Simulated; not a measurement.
Structures of equal composition on the (111) surface of silicon: C on one of 1 surface atoms, H on every dangling bond; C on one of 1 atoms under the surface, H on every dangling bond. In these 1x1 cells carbon replaces a whole atomic layer, held at silicon's in-plane spacing and so strongly stretched; this isn't dilute carbon. The slabs share one bottom face, and each structure is named by its start. These are constructed structures in small cells; real faces may alloy, dewet or reconstruct in larger ones, and not all known structures of the face are among them. Slabs of about 12 Å, Fermi-Dirac smearing of 0.025 eV. Bottom of the slabs: silicon without carbon, H on every dangling bond, free. Relaxed from the named starts with such symmetry as they have, on meshes of like density; energies extrapolated to zero smearing; spin only where a row says so; no spin-orbit coupling, no U. Brackets mark spin-polarised runs, whose order is one that fits the cell.

These are PBE (plane waves to 420 eV, PAW) values and carry that method's errors.

Question: Rank these by energy per 1x1 cell (lowest first), as PBE gives it.

Answer: C on one of 1 surface atoms, H on every dangling bond (0.000 eV, no gap on the mesh), C on one of 1 atoms under the surface, H on every dangling bond (0.325 eV, no gap on the mesh)
